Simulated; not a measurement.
## Effect of tensor shear ε_xy = +0.86 % on GaN

The parent structure is GaN in the zinc blende structure (space group F-43m, No. 216; a = 4.498 Å). Axes: x, y, z lie along the cube axes.

Now apply this change: tensor shear ε_xy = +0.86 % (engineering shear γ = 0.0172), atoms relaxed at fixed cell.

Computed with an electronic-structure code, PBEsol, PAW, cutoff 420 eV, no spin-orbit coupling. Settings: 13×13×13 k-points, 0.05 eV Fermi–Dirac smearing.

The volume per atom is still 11.38 Å³ and the space group becomes Imm2 (No. 44) (base: F-43m (No. 216)). The energy increases by 1.6 meV/atom and the pressure (mean of the normal stresses, compression positive) is nearly the same (0.00 GPa against 0.02 GPa). The band gap shrinks by 0.06 eV to 1.64 eV and the gap character is still direct at Γ. The valence-band top at Γ (three highest levels, from the VBM) changes from 0.00, 0.00, 0.00 eV to 0.00, -0.06, -0.11 eV and the stress (xx, yy, zz, yz, xz, xy; compression positive) is (0.03, 0.03, 0.00, 0.00, 0.00, -2.61) GPa.

Final structure:

```
GaN
1.0
    0.01934     2.24904     2.24904
    2.24904     0.01934     2.24904
    2.26838     2.26838     0.00000
Ga N
1 1
Direct
  0.00130   0.00130   0.99870
  0.24870   0.24870   0.25130
```

The cells carry an imposed strain or load. No phonon test of stability was made. This is not the structure that GaN has at room temperature and ambient pressure. Labels are those of the standard path for the cell's own space group.
